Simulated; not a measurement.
Run on GeO₂ (P3_221, 9 atoms in the cell): dielectric-response calculation.

Method: PBE, PAW files (plane waves).

```
CELL_PARAMETERS angstrom
      4.85389     0.00000     0.00000
     -2.42695     4.20359     0.00000
      0.00000     0.00000     5.53138
ATOMIC_POSITIONS crystal
  Ge 0.55154 0.55154 0.50000
  Ge 0.44846 0.00000 0.16667
  Ge 0.00000 0.44846 0.83333
  O  0.30593 0.39511 0.74468
  O  0.60489 0.91082 0.41135
  O  0.08918 0.69407 0.07801
  O  0.39511 0.30593 0.25532
  O  0.91082 0.60489 0.58865
  O  0.69407 0.08918 0.92199
```

Reference input (self-consistent single point, DFT, PBE, plane waves, PAW files): basis.ecutwfc = 420 eV; kpoints.mp_grid.grid = 6 6 5; hamiltonian.xc = pbe; hamiltonian.pseudopotentials = {kind: paw} (the program's default PAW files); scf.occupations.method = gaussian; scf.occupations.width = 0.01 eV. This run's input differs from it in these lines:

```diff
@@ -28,8 +28,4 @@
   occupations:
-    method: gaussian
-    width: 0.01 eV
-output:
-  forces: true
-  eigenvalues: true
-  stress: true
+    method: fixed
+dielectric: {}
```

The program printed (abridged):

```
SCF iter   1: F=—  HF=-16290.864163 eV  |F-HF|=—  |Δ(HF+E_count)|=         —  Δρ=1.12e-1  dr2=9.54e0  ethr=3.10e-3  ⟨swp⟩=4.9  Hψ=15118  notcnv=0  defer=632
all-band conjugate gradients solve this SCF's bands
preconditioner: auto → Resta (q_TF=auto, 2.565 Å⁻¹)
SCF iter   2: F=—  HF=-16288.433232 eV  |F-HF|=—  |Δ(HF+E_count)|=    2.43e0  Δρ=4.59e-2  dr2=1.11e0  ethr=3.10e-3  ⟨swp⟩=3.0  Hψ=9442  notcnv=0  defer=631
   [... lines left out ...]
SCF iter   7: F=—  HF=-16288.221104 eV  |F-HF|=—  |Δ(HF+E_count)|=   9.71e-5  Δρ=3.32e-5  dr2=1.41e-6  ethr=6.90e-8  ⟨swp⟩=2.4  Hψ=7445  notcnv=0  defer=606
SCF iter   8: F=—  HF=-16288.221107 eV  |F-HF|=—  |Δ(HF+E_count)|=   3.31e-6  Δρ=7.88e-6  dr2=8.33e-8  ethr=1.81e-9  ⟨swp⟩=2.2  Hψ=6940  notcnv=0  defer=283
SCF iter   9: F=—  HF=-16288.221107 eV  |F-HF|=—  |Δ(HF+E_count)|=   1.34e-7  Δρ=1.32e-6  dr2=1.41e-9  ethr=1.07e-10  ⟨swp⟩=2.0  Hψ=6341  notcnv=0  defer=283
SCF iter  10: F=-16288.221107 eV  HF=-16288.221107 eV  |F-HF|=1.04e-10  |Δ(HF+E_count)|=   2.53e-9  Δρ=2.17e-7  dr2=4.77e-11  ethr=1.00e-12  ⟨swp⟩=12.0  Hψ=18203  notcnv=0
SCF 1 converged in 10 iterations: F = -16288.221107 eV  dr2 = 4.77e-11
DFPT response loops at Γ: preconditioner auto → Resta (q_TF=auto, 2.565 Å⁻¹)  ε∞=3.8 (no band partly filled) …
── the response to a field inside a basis, on 6×6×6 k-points: an SCF that follows is theirs, and a resumed run solves both again ──
Crystal: 9 atoms, lattice volume = 112.861 Å³
Bands: 40, of which v1, the nominal top of the filled ones, is band 39 counted from 1 (38 counted from 0)
k-points: 63 of 216 (irreducible under 2 space group operations, time reversal used)
Initial density: handed on by an earlier stage of this run
   [... lines left out ...]
Free energy (F): -16288.221107 eV
Fermi energy:    4.563835 eV
   [... lines left out ...]
        -0.72286    0.22101   -1.78671
    site 8:
        -1.46523   -0.50334    0.44236
        -0.58284   -1.89890    0.59387
         0.55283    0.51551   -1.78671
  Z* charge neutrality: 2.271e-3 e pre-enforcement
  solved inside a basis spanned on kpoints, on 6×6×6 k-points, its susceptibility summed on 10×10×8: ε∞ is read to err by 1.2e-2, Z* by 1.6e-2 e (field_mesh …
```

The run's two SCFs converged, in 15 iterations altogether. 

Summary of the result:
| Property | Value |
|---|---|
| Free energy E − TS (on the zero of these files) | -16288.2211 eV |
| Top of the valence band (on the code's own zero) | 4.56 eV |
| Gap on the k-point mesh | 4.20 eV |
| ε∞ at this k-point mesh, which may be far from converged in small-gap cells (xx, yy, zz) | 3.01, 3.01, 3.10 |
| Born charges at this mesh (mean of the diagonal, e) | Ge 3.43, Ge 3.43, Ge 3.43, O -1.72, O -1.72, O -1.72, O -1.72, O -1.72, O -1.72 |

The starting cell comes from a database of computed structures (which also holds hypothetical and non-ambient phases and stackings), without a prior relaxation at this level. Its lattice was rescaled by a random factor within 2.5 % of one.

Cost on one core of a shared machine: roughly 3 min.

Keys are those of the program.
